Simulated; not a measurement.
The reference is PtS$_{2}$ in the CdI2 type structure (space group P-3m1, No. 164; layered, stacked along the Cartesian z axis).

```xyz
3
Lattice="3.5836 0.0000 0.0000 -1.7918 3.1035 0.0000 0.0000 0.0000 4.6568" Properties=species:S:1:pos:R:3 pbc="T T T"
Pt     0.0000     0.0000     0.0000
S      1.7918     1.0345     1.2060
S      0.0000     2.0690     3.4508
```

Computed with PBE-D3(BJ) (PAW, spin-orbit coupling left out).

For the base:

The pressure is 0.0 GPa.

It is then changed as follows: every lattice vector is stretched by 1.00 %, atoms relaxed at fixed cell.

Problem. Estimate the effect on the energy relative to the base, largest internal atomic displacement and pressure.

Solution. The energy increases by 3.9 meV/atom; the largest internal atomic displacement comes out as 0.027 Å; the pressure (mean of the normal stresses, compression positive) goes from zero to -2.4 GPa.

The cells carry an imposed strain or load. No phonon test of stability was made. All final runs are without spin polarisation.
